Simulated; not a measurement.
Consider BN in the zinc blende structure (space group F-43m, No. 216; a = 3.6051 Å).

Levels (PAW, earlier PAW set): PBEsol (420 eV, no spin-orbit coupling); HSE06 (420 eV, no SOC).

Its gap is 4.29 eV with PBEsol and 5.79 eV with HSE06.

Now apply this change: Bi takes the place of N on all its sites, then cell and atoms are relaxed.

With PBEsol the gap becomes 0.43 eV.

**Question.** If the HSE06 correction stayed the same, what would the HSE06 gap be, and what does the HSE06 run give?

**Answer.** A rigid correction of +1.50 eV gives 1.93 eV. The HSE06 run gives 1.00 eV, so the correction itself changes by -0.93 eV.

Single points use the geometry relaxed with PBEsol. HSE06 gaps are upper bounds (no full band path). With Bi present, leaving out spin-orbit coupling can change the band edges. No phonon test of stability was made. As relaxed here, BiB is a hypothetical phase, not in the database extracts checked.
